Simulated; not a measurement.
Starting structure for NH3 on the 1x1 (10-10) surface of wurtzite ZnO (cut with top plane O + Zn), one in a 2x1 cell, started at the site 'top Zn'.

Host crystal: wurtzite ZnO, with a band gap (PBE, scalar-relativistic without spin-orbit coupling).

```
CELL_PARAMETERS angstrom
      6.55898     0.00000     0.00000
      0.00000     5.29379     0.00000
      0.00000     0.00000    28.50000
ATOMIC_POSITIONS crystal
  O  0.25000 0.37743 0.33452
  O  0.75000 0.37743 0.33452
  Zn 0.25000 0.03125 0.34633
  Zn 0.75000 0.03125 0.34633
  O  0.00000 0.87215 0.36753
  O  0.50000 0.87215 0.36753
  Zn 0.00000 0.49479 0.36289
  Zn 0.50000 0.49479 0.36289
  O  0.00000 0.37176 0.43285
  O  0.50000 0.37176 0.43285
  Zn 0.00000 0.99599 0.43628
  Zn 0.50000 0.99599 0.43628
  O  0.25000 0.87015 0.46746
  O  0.75000 0.87015 0.46746
  Zn 0.25000 0.49048 0.46515
  Zn 0.75000 0.49048 0.46515
  O  0.25000 0.37015 0.53254
  O  0.75000 0.37015 0.53254
  Zn 0.25000 0.99048 0.53485
  Zn 0.75000 0.99048 0.53485
  O  0.00000 0.87176 0.56715
  O  0.50000 0.87176 0.56715
  Zn 0.00000 0.49599 0.56372
  Zn 0.50000 0.49599 0.56372
  O  0.00000 0.37215 0.63247
  O  0.50000 0.37215 0.63247
  Zn 0.00000 0.99479 0.63711
  Zn 0.50000 0.99479 0.63711
  O  0.25000 0.87743 0.66548
  O  0.75000 0.87743 0.66548
  Zn 0.25000 0.53125 0.65367
  Zn 0.75000 0.53125 0.65367
  N  0.25000 0.53125 0.73776
  H  0.39332 0.53125 0.75110
  H  0.17834 0.68503 0.75110
  H  0.17834 0.37748 0.75110
```

These are PBE (plane waves to 420 eV, PAW) values and carry that method's errors.

Set-up: 36 atoms, 9.4 Å thick at the start under the adsorbate (thin: gaps and levels are the slab's own); mesh 3x4x1; 0.01 eV smearing; dipole correction on; 16 atoms held, the rest relaxed; no symmetry held; no spin, no spin-orbit, no U, no dispersion correction. Held atoms (counted from 1): 1, 2, 3, 4, 5, 6, 7, 8, 9, 10, 11, 12, 13, 14, 15, 16.

Question: Which atoms move most when this structure relaxes, how far, and what energy is gained?

Answer: the energy falls by 0.64 eV. At the end it is bonded to Zn. In PBE it is, or lies within 0.03 eV of, the lowest of the starts that converged. Moves over a fifth of the largest (Å, atoms counted from 1):

| atom | Δx | Δy | Δz |
|---|---|---|---|
| H35 | -0.32 | -2.03 | -0.11 |
| H36 | 0.48 | -1.45 | -1.17 |
| N33 | 0.02 | -1.30 | -0.34 |
| H34 | -0.09 | -1.22 | -0.14 |

Path of the relaxation:

```tsv
step	E − E_final (eV)
1	0.637
3	0.375
6	0.284
8	0.212
10	0.128
12	0.039
15	0.000
17	0.000
```
